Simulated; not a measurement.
Step by step: energy of the reaction between neutral defects in AlN (wurtzite, P6₃mc)

We look at the energy of the reaction between neutral defects in AlN (wurtzite, P6₃mc). Reaction: cell B + Al (fcc) → cell A. Negative: the products are lower in energy.

A: a supercell of 72 sites of AlN (wurtzite, P6₃mc) with one empty Al site amid 4 N; one empty N site amid 4 Al; Al off the lattice sites (4 N at 1.81–2.05 Å); N off the lattice sites (4 Al at 1.85–2.02 Å and 1 Y at 2.33 Å); Y off the lattice sites (6 N at 2.29–2.62 Å and 5 Al at 2.46–2.74 Å); the closest two of these centres are 0.9 Å apart, the farthest 4.8 Å; an odd number of electrons; spin state with PBE: net moment 1.0 μB a cell.

B: a supercell of 72 sites of AlN (wurtzite, P6₃mc) with Y on an Al site (4 N at 2.15–2.21 Å); spin state with PBE: run without spin.

The program with PAW potentials; structures come from PBE relaxations, nuclei static, no net charge. The program runs with its PAW set soft_1. Other levels take these structures. The lattices are those relaxed with PBE, so at other levels the solids can be strained, which adds to the spread. Larger cells are relaxed from a start prepared with the learned potential CHGNet, on a coarser mesh till forces fall under 0.03 eV/Å, which some starts already meet. A dispersion term (D3(BJ), or D4 for r2SCAN) was computed beside these levels and is taken off wherever the name lacks it. Space groups of crystals are read within 0.01 Å. Spin states are those reached from the starting moments, not proven ground states. Cell B has symmetry P3m1 within 0.02 Å and got no random move, so less symmetric positions, which may lie lower, weren't tried.

Total energies of the cells in eV, at zero smearing width. They compare only within one column; the weights balance every element.

```
cell                                  atoms  weight        r2SCAN     r2SCAN+D4
------------------------------------  -----  ------  ------------  ------------
A: AlN:Al_i + N_i + V_Al + V_N + Y_i     73      +1  -37273.80544  -37282.25874
B: AlN:Y_Al                              72      −1  -36743.27844  -36751.48860
Al (fcc)                                  1      −1    -540.40807    -540.52651
```

r2SCAN: (-37273.80544) − (-36743.27844) − (-540.40807) = 9.881 eV.

r2SCAN+D4: (-37282.25874) − (-36751.48860) − (-540.52651) = 9.756 eV.

What follows from the r2SCAN value: Per mole of the reaction as written, 9.881 eV × 96.485 = 953.4 kJ.
